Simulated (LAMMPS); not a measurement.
MD of CdTe (zinc blende) with 25 % of Cd sites Hg at zero pressure over temperature, 4096 atoms; each row names its start.

Model: classical MD, pair style sw, file CdTeZnSeHgS0.sw, run in LAMMPS.

```json
[
 {"T (K), start": "300, crystal", "state": "crystal; no diffusion seen in 30 ps", "volume": "34.1114 ± 0.0003 Å³/atom", "enthalpy": "-1.9435 ± 0.0001 eV/atom", "first peak of g(r), Cd-Te": "2.81 Å, height 15.8", "coordination number of Cd by Te": "4.00 (counted to 3.90 Å)", "D(Cd)": "-", "D(Hg)": "-", "D(Te)": "-"},
 {"T (K), start": "880, crystal", "state": "crystal; no diffusion seen in 30 ps", "volume": "34.462 ± 0.002 Å³/atom", "enthalpy": "-1.7851 ± 0.0002 eV/atom", "first peak of g(r), Cd-Te": "2.81 Å, height 9.3", "coordination number of Cd by Te": "4.00 (counted to 3.94 Å)", "D(Cd)": "-", "D(Hg)": "-", "D(Te)": "-"},
 {"T (K), start": "1190, melt", "state": "liquid", "volume": "35.56 ± 0.02 Å³/atom", "enthalpy": "-1.3650 ± 0.0009 eV/atom", "first peak of g(r), Cd-Te": "2.91 Å, height 4.7", "coordination number of Cd by Te": "4.16 (counted to 3.90 Å)", "D(Cd)": "(2.36 ± 0.08) × 10^-5 cm²/s", "D(Hg)": "(3.9 ± 0.1) × 10^-5 cm²/s", "D(Te)": "(2.19 ± 0.06) × 10^-5 cm²/s"},
 {"T (K), start": "1440, melt", "state": "liquid", "volume": "36.73 ± 0.02 Å³/atom", "enthalpy": "-1.2433 ± 0.0008 eV/atom", "first peak of g(r), Cd-Te": "2.93 Å, height 4.1", "coordination number of Cd by Te": "4.04 (counted to 3.90 Å)", "D(Cd)": "(5.78 ± 0.02) × 10^-5 cm²/s", "D(Hg)": "(8.6 ± 0.2) × 10^-5 cm²/s", "D(Te)": "(5.2 ± 0.1) × 10^-5 cm²/s"},
 {"T (K), start": "1750, melt", "state": "liquid", "volume": "39.00 ± 0.03 Å³/atom", "enthalpy": "-1.1168 ± 0.0007 eV/atom", "first peak of g(r), Cd-Te": "2.94 Å, height 3.7", "coordination number of Cd by Te": "3.81 (counted to 3.90 Å)", "D(Cd)": "(1.123 ± 0.005) × 10^-4 cm²/s", "D(Hg)": "(1.47 ± 0.06) × 10^-4 cm²/s", "D(Te)": "(1.03 ± 0.02) × 10^-4 cm²/s"}
]
```

Caution (rows 300, crystal; 880, crystal): the random arrangement on this lattice is imposed, and need not be a phase that exists in equilibrium.

Caution (rows 880, crystal; 1190, melt; 1440, melt; 1750, melt): a run this short can hold a crystal over, or a liquid under, the potential's own melting point, which these runs don't give.

Caution (rows 1190, melt; 1440, melt; 1750, melt): the real alloy melts over a range of temperatures, between its solidus and liquidus, and loses mercury when heated in the open.

States go by the mean squared displacement: a species diffuses where it passes 1.5 Å², still rises and gives D over 1e-6 cm²/s; a crystal has left its structure where atoms lie 0.35 Å off their sites on average or a cubic box changes its shape by 3 %, or the axial ratios of another lie 8 % off the starting cell's, which the potential's own relaxation can also do.

Errors of D are the spread over four groups of atoms in one short run; a floor of about 5 %, a picked value, is safer.

The ± values are statistical; the model's systematic error is not in them.
